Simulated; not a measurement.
Base system: BaAg2GeS4 (space group I-42m, No. 121; a = 6.846 Å, c = 8.279 Å). Axes: x, y, z lie along a, b, c of the conventional cell.

Calculations: plane-wave PAW DFT at the PBE level (unnamed code 420 eV), no spin-orbit coupling.

The change: uniaxial strain ε_zz = −2.25 %, all other strain components held at zero; the atoms relax in the strained cell.

### Question
Predict the stress tensor and what it implies for the stiffness.

### Answer
Stress of the strained cell less that of the base (GPa, compression positive):
```
   0.83    0.00    0.00
   0.00    0.83    0.00
   0.00    0.00    1.08
```

Then −Δσ_ii/ε with ε = -0.0225 gives secant stiffness values (nonlinear terms included at this strain): C33 ≈ 48 GPa, C13 ≈ 37 GPa and C23 ≈ 37 GPa.

No phonon test of stability was made.
